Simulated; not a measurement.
# BaTiO3 under a change: electrons 2.0×10^21 cm⁻³

Take BaTiO$_{3}$ (space group P4mm, No. 99; a = 3.985 Å, c = 4.201 Å) as the base.

Now apply this change: electron doping at 2.0×10^21 cm⁻³ (0.133 per cell), with a uniform compensating background at fixed cell and a 300 K Fermi–Dirac width.

Level of theory: PBE, PAW, cutoff 420 eV, no spin-orbit coupling. Γ-centred 12×12×11 mesh, Fermi–Dirac width 0.0259 eV.

- Gap between the host's bands: 2.00 eV (base 1.84 eV)
- Gap character: indirect, A → Γ (base indirect, A → Γ)
- Largest internal atomic displacement: 0.012 Å
- Fermi level relative to the doped band's edge (positive inside the band; to 0.05 eV): +0.40 eV

Carriers are added with a uniform compensating background; total energy and stress of such cells depend on the potential's zero and are not compared; many-body gap narrowing is missing at this level. No symmetry-breaking start was tried, so stability is untested. All final runs are without spin polarisation.
